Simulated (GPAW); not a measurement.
Worked example: self-consistent single point of ZnS (R3m, 2 atoms in the cell) in GPAW.

Computed with PBE, GPAW PAW datasets PBE (gpaw-data 1.0.1) (plane waves; GPAW 25.7.0).

```
ZnS
1.0
    0.00000     2.71853     2.71853
    2.71853     0.00000     2.71853
    2.71853     2.71853     0.00000
Zn S
1 1
Direct
  0.00531   0.00531   0.00531
  0.25000   0.25000   0.25000
```

Reference input (self-consistent single point, DFT PBE, plane waves, GPAW PAW datasets PBE (gpaw-data 1.0.1)): mode = pw; ecut = 800 eV; xc = PBE; kpts = 4 4 4; mesh shift (steps) = 0 0 0; occupations.name = fermi-dirac; occupations.width = 0.02 eV; nbands = -6; convergence.bands = -4; symmetry.symmorphic = false; symmetry.tolerance = 0.0005; maxiter = 120. This run's input differs from it in these lines:

```diff
@@ -14,3 +14,3 @@
             xc='PBE',
-            kpts={'size': (4, 4, 4), 'gamma': True},
+            kpts={'size': (18, 18, 18), 'gamma': True},
             occupations={'name': 'fermi-dirac', 'width': 0.02},
```

Output (repeated stretches shortened):

```
     iter     time        total  log10-change:
                         energy   eigst   dens
iter:   1 --:--:--    -7.220673   +0.94
iter:   2 --:--:--    -7.194999   +0.23  -1.17
iter:   3 --:--:--    -6.926680   -0.82  -1.20
iter:   4 --:--:--    -6.941050   -1.62  -1.51
iter:   5 --:--:--    -6.974779   -1.51  -1.62
iter:   6 --:--:--    -6.956223   -3.26  -2.24
iter:   7 --:--:--    -6.966392   -3.59  -2.31
iter:   8 --:--:--    -6.924442   -2.01  -2.25
iter:   9 --:--:--    -6.924801   -3.15  -3.16
iter:  10 --:--:--    -6.924813c  -4.22  -3.30
iter:  11 --:--:--    -6.925143c  -4.10  -3.34
iter:  12 --:--:--    -6.924827c  -4.16  -3.35
iter:  13 --:--:--    -6.924833c  -5.27  -4.32c
iter:  14 --:--:--    -6.924831c  -5.72  -4.28c
iter:  15 --:--:--    -6.924830c  -7.20  -4.42c
iter:  16 --:--:--    -6.924829c  -6.50  -4.49c
iter:  17 --:--:--    -6.924829c  -7.23  -4.74c
iter:  18 --:--:--    -6.924829c  -7.41c -4.74c
Converged after 18 iterations.

Dipole moment: (-3.322103, -3.322103, -3.322103) |e|*Ang

Energy contributions relative to reference atoms: (reference = -59718.946550)

Kinetic:        +10.095060
Potential:       -8.673830
External:        +0.000000
XC:              -8.430291
Entropy (-ST):   -0.000000
Local:           +0.084231
SIC:             +0.000000
--------------------------
Free energy:     -6.924829
Extrapolated:    -6.924829

Showing only first 2 kpts
 Kpt  Band  Eigenvalues  Occupancy
  0     7      3.57920    2.00000
  0     8      3.57920    2.00000
  0     9      5.57858    0.00000
  0    10      9.92136    0.00000

  1     7      3.36723    2.00000
  1     8      3.50206    2.00000
  1     9      6.12727    0.00000
  1    10      9.76634    0.00000

Fermi level: 4.17514

Gap: 1.999 eV
Transition (v -> c):
  (s=0, k=0, n=8, [-0.00, -0.00, -0.00]) -> (s=0, k=0, n=9, [-0.00, -0.00, -0.00])
No difference between direct/indirect transitions
Energy (eV): -6.924829

Forces in eV/Ang:
  0 Zn   -0.17978   -0.17978   -0.17978
  1 S     0.17991    0.17991    0.17991

Stress tensor:
    -0.002324    -0.004197    -0.004197
    -0.004197    -0.002324    -0.004197
    -0.004197    -0.004197    -0.002324
Stress (GPa, Voigt): [-0.3723 -0.3723 -0.3723 -0.6724 -0.6724 -0.6724]
```

The run converged in 18 iterations. GPAW prints stress with tension positive. Against the reference run the free energy goes down by 22.8 meV/atom, the pressure goes from 0.66 to 0.37 GPa, the largest force stays at 0.312 eV/Å and the gap on the mesh goes from 1.989 to 1.999 eV.

The starting cell has typed, rounded lattice constants, without a prior relaxation at this level. Its lattice was rescaled by up to half a per cent. One atom was moved a little off its site on purpose.

Cost on one core of a shared machine: roughly 7 min.
